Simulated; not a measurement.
## PBE against r2SCAN: Li, biaxial strain −0.46 %, plane normal [111], relaxed out of plane

The reference is Li in the bcc (W type) structure (space group Im-3m, No. 229; a = 3.4348 Å; relaxed with 0.1 eV smearing). Axes: x, y, z lie along the cube axes.

(Cell as relaxed with PBE.)

Levels (PAW, earlier PAW set): PBE (420 eV, no spin-orbit coupling); r2SCAN (500 eV, no SOC).

Each level relaxes its own structure.

```json
[
 {"base": "volume per atom", "PBE": "20.26 Å³", "r2SCAN": "21.00 Å³"},
 {"base": "lattice parameter a", "PBE": "3.435 Å", "r2SCAN": "3.476 Å"},
 {"base": "band gap", "PBE": "zero", "r2SCAN": "zero"}
]
```

It is then changed as follows: compressive biaxial strain of 0.46 % in the plane normal to [111], as in epitaxy on a mismatched substrate; the out-of-plane cell vector and the atoms relax.

```tsv
quantity	PBE	r2SCAN
out-of-plane strain	+0.23 %	?
shortest interatomic distance	2.963 Å	?
mean in-plane stress (compression positive)	+0.2 GPa	?
```

Predict the r2SCAN column.


- out-of-plane strain, r2SCAN: +0.23 %
- shortest interatomic distance, r2SCAN: 2.999 Å
- mean in-plane stress (compression positive), r2SCAN: +0.1 GPa

PBE's shortest interatomic distance lies 0.036 Å below r2SCAN's (1.2 %); the two agree on the out-of-plane strain. Neither level is exact; r2SCAN is the comparison here, not a measurement.

Stability against distortions was not tested.
